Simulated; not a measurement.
We look at the energy of one form of B over another. The value is E(A) − E(B), in meV per atom.

A: B (Pm-3m), 6 atoms in the cell; this is a structure built by hand that this text hasn't matched to a measured one, k-point mesh 8×8×8 on the run's own vectors.
```
CELL_PARAMETERS angstrom
      4.15750     0.00000     0.00000
      0.00000     4.15750     0.00000
      0.00000     0.00000     4.15750
ATOMIC_POSITIONS crystal
  B  0.19525 0.50000 0.50000
  B  0.80475 0.50000 0.50000
  B  0.50000 0.19525 0.50000
  B  0.50000 0.80475 0.50000
  B  0.50000 0.50000 0.19525
  B  0.50000 0.50000 0.80475
```

B: B (R-3m), 12 atoms in the cell, k-point mesh 8×8×8 on the run's own vectors.
```
CELL_PARAMETERS angstrom
     -2.44918     4.24211     0.00000
     -4.89836     0.00000     0.00000
     -2.44918     1.41404     4.18189
ATOMIC_POSITIONS crystal
  B  0.65407 0.01028 0.32537
  B  0.34593 0.98972 0.67463
  B  0.01028 0.01028 0.32537
  B  0.98972 0.98972 0.67463
  B  0.01028 0.65407 0.32537
  B  0.98972 0.34593 0.67463
  B  0.63062 0.22103 0.92732
  B  0.36938 0.77897 0.07268
  B  0.22103 0.22103 0.92732
  B  0.77897 0.77897 0.07268
  B  0.22103 0.63062 0.92732
  B  0.77897 0.36938 0.07268
```

All numbers come from an electronic-structure code, plane waves with PAW, its PAW set soft_1, cutoff 420 eV. The structures are at rest with PBE. Neutral cells; Fermi-Dirac smearing of at most 0.05 eV in the solids, energies taken to zero width. A dispersion term (D3(BJ), or D4 for r2SCAN) was computed beside these levels and is taken off wherever the name lacks it. Space groups of crystals are read within 0.01 Å. Static lattices, no vibrational contributions. The structures are the rest points that the relaxations reached, not proven lowest. No phonons were computed, so the higher form may be unstable once its symmetry is let go.

Problem. Estimate the value that PBE returns for this input.

Solution. 504 meV/atom for A less B, so B (R-3m) (B) lies lower.
